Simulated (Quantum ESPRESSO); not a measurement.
Worked example: self-consistent single point of Mg6ZrAl (Amm2, 8 atoms in the cell) in Quantum ESPRESSO.

Method of the run: PBEsol, SSSP 1.1.2 efficiency (PBE) pseudopotentials (plane waves; Quantum ESPRESSO).

```xyz
8
Lattice="4.9333 0.0000 0.0000 0.0000 3.2030 5.5116 0.0000 -3.2030 5.5116" Properties=species:S:1:pos:R:3 pbc="T T T"
Mg     0.0000    -1.5949     6.4365
Mg     0.0000     1.5949     6.4365
Mg     0.0000     0.0000     3.6705
Mg     2.4666    -1.6222     4.6057
Mg     2.4666     1.6222     4.6057
Mg     2.4666     0.0000     1.8297
Zr     2.4666     0.0000     7.4369
Al     0.0000     0.0000     9.0713
```

Reference input (self-consistent single point, DFT, PBEsol, plane waves, SSSP 1.1.2 efficiency (PBE) pseudopotentials): ecutwfc = 40 Ry; ecutrho = 320 Ry; occupations = smearing; smearing = cold; degauss = 0.0036749 Ry; input_dft = pbesol; K_POINTS = automatic 4 4 4 1 1 1; conv_thr = 1e-11 Ry. This run's input differs from it in these lines:

```diff
@@ -16,3 +16,3 @@
     smearing = 'cold'
-    degauss = 0.0036749
+    degauss = 0.036749
     input_dft = 'pbesol'
```

The program printed (abridged):

```
     Self-consistent Calculation

     iteration #  1     ecut=    40.00 Ry     beta= 0.70

     negative rho (up, down):  5.814E-02 0.000E+00

     total energy              =    -333.68572737 Ry
     estimated scf accuracy    <       0.56346159 Ry

     iteration #  2     ecut=    40.00 Ry     beta= 0.70

     negative rho (up, down):  5.847E-02 0.000E+00

     total energy              =    -333.75781661 Ry
     estimated scf accuracy    <       3.14969056 Ry

     iteration #  3     ecut=    40.00 Ry     beta= 0.70

     negative rho (up, down):  5.937E-02 0.000E+00

     total energy              =    -334.02754478 Ry
     estimated scf accuracy    <       0.14358726 Ry

   [... 10 blocks of this kind left out ...]

     iteration # 14     ecut=    40.00 Ry     beta= 0.70

     negative rho (up, down):  5.968E-02 0.000E+00

     total energy              =    -334.05757175 Ry
     estimated scf accuracy    <          1.5E-11 Ry

     iteration # 15     ecut=    40.00 Ry     beta= 0.70

     negative rho (up, down):  5.968E-02 0.000E+00
     End of self-consistent calculation

     the Fermi energy is     5.2922 ev

!    total energy              =    -334.05757175 Ry
     estimated scf accuracy    <          4.3E-12 Ry
     smearing contrib. (-TS)   =       0.00146029 Ry
     internal energy E=F+TS    =    -334.05903204 Ry

     convergence has been achieved in  15 iterations

     negative rho (up, down):  5.968E-02 0.000E+00

     Forces acting on atoms (cartesian axes, Ry/au):

     atom    1 type  1   force =     0.00000000    0.00201139    0.00025315
     atom    2 type  1   force =     0.00000000   -0.00201139    0.00025315
     atom    3 type  1   force =     0.00000000    0.00000000   -0.00074113
     atom    4 type  1   force =     0.00000000   -0.00088330    0.00270420
     atom    5 type  1   force =     0.00000000    0.00088330    0.00270420
   [... lines left out ...]
     Total force =     0.006446     Total SCF correction =     0.000003
   [... lines left out ...]

     negative rho (up, down):  5.968E-02 0.000E+00
          total   stress  (Ry/bohr**3)                   (kbar)     P=      -12.45
  -0.00010462   0.00000000   0.00000000          -15.39        0.00        0.00
   0.00000000  -0.00007970   0.00000000            0.00      -11.72        0.00
   0.00000000   0.00000000  -0.00006951            0.00        0.00      -10.23

   JOB DONE.
```

The run converged in 15 iterations. Against the reference run the free energy goes up by 1.4 meV/atom, the pressure hardly changes (-1.25 to -1.24 GPa) and the largest force goes from 0.117 to 0.101 eV/Å. Both runs use the same 4 4 4 mesh, which is coarse for a metal at the narrower smearing, so k-point error may account for much of these shifts; they aren't the effect of smearing on a converged mesh.

The starting cell comes from a database of computed structures (which also holds hypothetical and non-ambient phases and stackings), without a prior relaxation at this level.

Cost on one core of a shared machine: roughly 90 s.
